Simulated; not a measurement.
For antifluorite Li2Te, PBEsol+SOC (plane waves, PAW) gives:

| Quantity | Result |
|---|---|
| lattice parameter a | 6.445 Å |
| bulk modulus B0 | 27.1 GPa |
| band gap at the measured cell | 2.12 eV |

### Question
What does HSE06 (plane waves, PAW) give for the same quantities?

### Answer

- lattice constant a: 6.480 Å (increases by 0.5 %)
- bulk modulus: 27.3 GPa (stays essentially unchanged)
- band gap at the measured cell: 3.20 eV (increases by 1.08 eV)

For comparison: lattice constant a 6.517 Å (measured, temperature not stated, no zero-point or thermal correction; as tabulated in Syrotyuk et al. (2015), arXiv:1510.06546).

Changes are worked out from the printed values.

Unless a cell is named, each level is at its own relaxed cell (PBEsol+SOC 22.31, HSE06 22.68 Å³/atom).

Spin–orbit coupling is included only where a level's name says +SOC; with heavier elements it mostly lowers gaps and can invert bands. Density-functional gaps are differences of (generalised) Kohn–Sham levels.

The program's density-functional and Hartree–Fock values are scalar-relativistic unless marked +SOC, with PAW data made under PBE.
